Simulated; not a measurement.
Base system: ZrS$_{2}$ in the CdI2 type structure (space group P-3m1, No. 164; layered, stacked along the Cartesian z axis).

```xyz
3
Lattice="3.6351 0.0000 0.0000 -1.8176 3.1481 0.0000 0.0000 0.0000 5.7198" Properties=species:S:1:pos:R:3 pbc="T T T"
Zr     0.0000     0.0000     0.0000
S      0.0000     2.0987     1.4605
S      1.8176     1.0494     4.2593
```

Cartesian axes are those of the cell as printed.

Level of theory: PBE-D3(BJ)/PAW, without spin-orbit coupling, earlier PAW set.

Strains are applied to the cell and any free atomic positions relax; under biaxial strain the out-of-plane vector relaxes too.

One change was made to it. Results:

The band gap increases by 0.03 eV (0.66 eV → 0.69 eV); the pressure (mean of the normal stresses, compression positive) goes from zero to -0.58 GPa; the volume per atom rises by 0.19 Å³, from 21.82 Å³ to 22.01 Å³.

Q: Which of these changes matches the shifts?
(A) biaxial strain −1.68 %, plane normal [001], relaxed out of plane
(B) isotropic strain +5.97 %
(C) uniaxial strain ε_zz = +1.98 %
(D) biaxial strain +0.55 %, plane normal [001], relaxed out of plane
(E) uniaxial strain ε_yy = −0.49 %

A: D, biaxial strain +0.55 %, plane normal [001], relaxed out of plane. For comparison, the band gap in the other runs: isotropic strain +5.97 % gives 1.26 eV; uniaxial strain ε_yy = −0.49 % gives 0.63 eV; uniaxial strain ε_zz = +1.98 % gives 0.76 eV; biaxial strain −1.68 %, plane normal [001], relaxed out of plane gives 0.55 eV.

Stability against distortions was not tested.
